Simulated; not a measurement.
Start of a relaxation of Zn(O,S) alloy cell Zn18O13S5 (wurtzite start), prepared with a machine-learned potential:

```yaml
crystal:
  lattice:
    - [10.33589, -0.00009, 0.00091]
    - [-5.16802, 8.95521, 0.00274]
    - [0.00098, 0.00398, 11.15235]
  atoms:
    - { symbol: Zn, position: [0.09851, 0.19896, 0.98614] }
    - { symbol: Zn, position: [0.11060, 0.22333, 0.49689] }
    - { symbol: Zn, position: [0.09094, 0.54411, 0.02400] }
    - { symbol: Zn, position: [0.10428, 0.54868, 0.49818] }
    - { symbol: Zn, position: [0.09520, 0.89830, 0.97290] }
    - { symbol: Zn, position: [0.13895, 0.90556, 0.50832] }
    - { symbol: Zn, position: [0.41194, 0.20868, 0.01745] }
    - { symbol: Zn, position: [0.44852, 0.22600, 0.49804] }
    - { symbol: Zn, position: [0.46007, 0.58430, 0.01931] }
    - { symbol: Zn, position: [0.44478, 0.55105, 0.49916] }
    - { symbol: Zn, position: [0.45782, 0.87287, 0.99480] }
    - { symbol: Zn, position: [0.44646, 0.89292, 0.49213] }
    - { symbol: Zn, position: [0.80357, 0.23354, 0.00253] }
    - { symbol: Zn, position: [0.77549, 0.22413, 0.48204] }
    - { symbol: Zn, position: [0.80084, 0.57011, 0.00460] }
    - { symbol: Zn, position: [0.76392, 0.52420, 0.50856] }
    - { symbol: Zn, position: [0.77674, 0.88475, 0.96445] }
    - { symbol: Zn, position: [0.76457, 0.90579, 0.51450] }
    - { symbol: Zn, position: [0.24882, 0.12487, 0.27391] }
    - { symbol: Zn, position: [0.22422, 0.11504, 0.73945] }
    - { symbol: Zn, position: [0.23606, 0.46881, 0.26647] }
    - { symbol: Zn, position: [0.22267, 0.44528, 0.72153] }
    - { symbol: Zn, position: [0.20489, 0.75095, 0.27465] }
    - { symbol: Zn, position: [0.22257, 0.77515, 0.71815] }
    - { symbol: Zn, position: [0.57141, 0.14027, 0.25422] }
    - { symbol: Zn, position: [0.52691, 0.09668, 0.73088] }
    - { symbol: Zn, position: [0.56016, 0.44615, 0.25269] }
    - { symbol: Zn, position: [0.55319, 0.44374, 0.72983] }
    - { symbol: Zn, position: [0.55096, 0.75381, 0.27875] }
    - { symbol: Zn, position: [0.54942, 0.77234, 0.73810] }
    - { symbol: Zn, position: [0.87300, 0.12124, 0.26460] }
    - { symbol: Zn, position: [0.90518, 0.10215, 0.74892] }
    - { symbol: Zn, position: [0.88544, 0.44351, 0.25367] }
    - { symbol: Zn, position: [0.90681, 0.47383, 0.76169] }
    - { symbol: Zn, position: [0.87350, 0.74933, 0.24868] }
    - { symbol: Zn, position: [0.88885, 0.77584, 0.73332] }
    - { symbol: S, position: [0.11494, 0.22830, 0.19621] }
    - { symbol: O, position: [0.11565, 0.22071, 0.67890] }
    - { symbol: O, position: [0.10302, 0.54710, 0.20669] }
    - { symbol: O, position: [0.11047, 0.55593, 0.67695] }
    - { symbol: S, position: [0.11559, 0.89108, 0.18541] }
    - { symbol: O, position: [0.11471, 0.89440, 0.68705] }
    - { symbol: O, position: [0.45173, 0.23236, 0.20066] }
    - { symbol: O, position: [0.43728, 0.22358, 0.67791] }
    - { symbol: O, position: [0.44738, 0.55249, 0.20534] }
    - { symbol: O, position: [0.44568, 0.55626, 0.67766] }
    - { symbol: S, position: [0.44622, 0.88814, 0.20413] }
    - { symbol: O, position: [0.44188, 0.88249, 0.67423] }
    - { symbol: O, position: [0.78162, 0.23404, 0.19077] }
    - { symbol: S, position: [0.78318, 0.22903, 0.68846] }
    - { symbol: O, position: [0.77270, 0.53991, 0.18842] }
    - { symbol: O, position: [0.77863, 0.55514, 0.68831] }
    - { symbol: S, position: [0.77222, 0.88650, 0.17621] }
    - { symbol: O, position: [0.77534, 0.88602, 0.69366] }
    - { symbol: O, position: [0.23019, 0.11919, 0.45170] }
    - { symbol: O, position: [0.21455, 0.10875, 0.92280] }
    - { symbol: O, position: [0.22348, 0.44699, 0.44823] }
    - { symbol: S, position: [0.22349, 0.44624, 0.93201] }
    - { symbol: O, position: [0.22320, 0.77412, 0.45347] }
    - { symbol: S, position: [0.21592, 0.77028, 0.92631] }
    - { symbol: O, position: [0.55450, 0.11568, 0.43764] }
    - { symbol: S, position: [0.55757, 0.11657, 0.93973] }
    - { symbol: O, position: [0.55332, 0.44085, 0.43986] }
    - { symbol: S, position: [0.55675, 0.44638, 0.93935] }
    - { symbol: O, position: [0.55171, 0.77535, 0.45589] }
    - { symbol: O, position: [0.56237, 0.77581, 0.92056] }
    - { symbol: O, position: [0.88766, 0.11554, 0.44449] }
    - { symbol: O, position: [0.88851, 0.10647, 0.93018] }
    - { symbol: O, position: [0.88894, 0.44246, 0.43527] }
    - { symbol: O, position: [0.89141, 0.44841, 0.94549] }
    - { symbol: S, position: [0.88639, 0.77663, 0.45488] }
    - { symbol: O, position: [0.88456, 0.77448, 0.91965] }
```

These are PBE (plane waves to 420 eV, PAW) values and carry that method's errors. Scalar-relativistic, without spin–orbit coupling. Its k-point mesh 2×2×2, Fermi–Dirac width 0.01 eV.

Held fixed: nothing of the cell; free forces relaxed under 0.03 eV/Å.

### Question
What does it relax into, and how much energy is released?

### Answer
The energy falls by 0.218 eV, and the end has space group P1.

```yaml
crystal:
  lattice:
    - [10.30596, -0.01687, -0.00730]
    - [-5.16760, 8.92301, 0.00449]
    - [-0.00788, 0.00104, 11.12722]
  atoms:
    - { symbol: Zn, position: [0.10054, 0.20154, 0.98704] }
    - { symbol: Zn, position: [0.10944, 0.22243, 0.49703] }
    - { symbol: Zn, position: [0.09524, 0.54722, 0.02612] }
    - { symbol: Zn, position: [0.10238, 0.54861, 0.49781] }
    - { symbol: Zn, position: [0.09843, 0.89855, 0.97406] }
    - { symbol: Zn, position: [0.13344, 0.90357, 0.50676] }
    - { symbol: Zn, position: [0.41237, 0.20748, 0.01928] }
    - { symbol: Zn, position: [0.45012, 0.22612, 0.49830] }
    - { symbol: Zn, position: [0.45768, 0.58170, 0.02062] }
    - { symbol: Zn, position: [0.44683, 0.55223, 0.49961] }
    - { symbol: Zn, position: [0.45399, 0.87077, 0.99330] }
    - { symbol: Zn, position: [0.44724, 0.89332, 0.49176] }
    - { symbol: Zn, position: [0.80154, 0.23142, 0.00383] }
    - { symbol: Zn, position: [0.77656, 0.22541, 0.48271] }
    - { symbol: Zn, position: [0.80022, 0.56841, 0.00358] }
    - { symbol: Zn, position: [0.76793, 0.52845, 0.51009] }
    - { symbol: Zn, position: [0.77571, 0.88462, 0.96462] }
    - { symbol: Zn, position: [0.76785, 0.90514, 0.51475] }
    - { symbol: Zn, position: [0.24332, 0.12045, 0.27397] }
    - { symbol: Zn, position: [0.22606, 0.11626, 0.74070] }
    - { symbol: Zn, position: [0.23505, 0.46689, 0.26497] }
    - { symbol: Zn, position: [0.22231, 0.44675, 0.72322] }
    - { symbol: Zn, position: [0.20531, 0.75535, 0.27329] }
    - { symbol: Zn, position: [0.22276, 0.77485, 0.71710] }
    - { symbol: Zn, position: [0.56696, 0.13347, 0.25128] }
    - { symbol: Zn, position: [0.52951, 0.09830, 0.73368] }
    - { symbol: Zn, position: [0.55922, 0.44631, 0.25278] }
    - { symbol: Zn, position: [0.55446, 0.44415, 0.73369] }
    - { symbol: Zn, position: [0.55420, 0.75784, 0.27875] }
    - { symbol: Zn, position: [0.54859, 0.77222, 0.73966] }
    - { symbol: Zn, position: [0.87401, 0.11649, 0.26291] }
    - { symbol: Zn, position: [0.90383, 0.10590, 0.74868] }
    - { symbol: Zn, position: [0.88449, 0.44348, 0.25296] }
    - { symbol: Zn, position: [0.90646, 0.47050, 0.76482] }
    - { symbol: Zn, position: [0.87515, 0.75317, 0.24647] }
    - { symbol: Zn, position: [0.88928, 0.77510, 0.73574] }
    - { symbol: S, position: [0.11574, 0.22901, 0.19441] }
    - { symbol: O, position: [0.11539, 0.22106, 0.67962] }
    - { symbol: O, position: [0.10348, 0.54875, 0.20588] }
    - { symbol: O, position: [0.10857, 0.55483, 0.67622] }
    - { symbol: S, position: [0.11546, 0.89059, 0.18260] }
    - { symbol: O, position: [0.11590, 0.89559, 0.68654] }
    - { symbol: O, position: [0.44880, 0.23024, 0.20057] }
    - { symbol: O, position: [0.43990, 0.22361, 0.67892] }
    - { symbol: O, position: [0.44801, 0.55495, 0.20398] }
    - { symbol: O, position: [0.44593, 0.55498, 0.67830] }
    - { symbol: S, position: [0.44370, 0.88240, 0.20063] }
    - { symbol: O, position: [0.44296, 0.88568, 0.67387] }
    - { symbol: O, position: [0.78124, 0.23147, 0.19216] }
    - { symbol: S, position: [0.78211, 0.22932, 0.68688] }
    - { symbol: O, position: [0.77445, 0.54397, 0.18828] }
    - { symbol: O, position: [0.77941, 0.55366, 0.69074] }
    - { symbol: S, position: [0.77058, 0.88464, 0.17371] }
    - { symbol: O, position: [0.77634, 0.88761, 0.69569] }
    - { symbol: O, position: [0.23097, 0.11886, 0.45133] }
    - { symbol: O, position: [0.21667, 0.11076, 0.92515] }
    - { symbol: O, position: [0.22415, 0.44828, 0.44718] }
    - { symbol: S, position: [0.22188, 0.44692, 0.93185] }
    - { symbol: O, position: [0.22262, 0.77519, 0.45267] }
    - { symbol: S, position: [0.21388, 0.76930, 0.92293] }
    - { symbol: O, position: [0.55545, 0.11579, 0.43558] }
    - { symbol: S, position: [0.55595, 0.11391, 0.94041] }
    - { symbol: O, position: [0.55511, 0.44142, 0.43986] }
    - { symbol: S, position: [0.55698, 0.44707, 0.94143] }
    - { symbol: O, position: [0.55319, 0.77644, 0.45548] }
    - { symbol: O, position: [0.55837, 0.77404, 0.92226] }
    - { symbol: O, position: [0.88581, 0.11435, 0.44273] }
    - { symbol: O, position: [0.89017, 0.10718, 0.93024] }
    - { symbol: O, position: [0.88745, 0.44282, 0.43382] }
    - { symbol: O, position: [0.89377, 0.44858, 0.94844] }
    - { symbol: S, position: [0.88471, 0.77588, 0.45091] }
    - { symbol: O, position: [0.88643, 0.77638, 0.92080] }
```
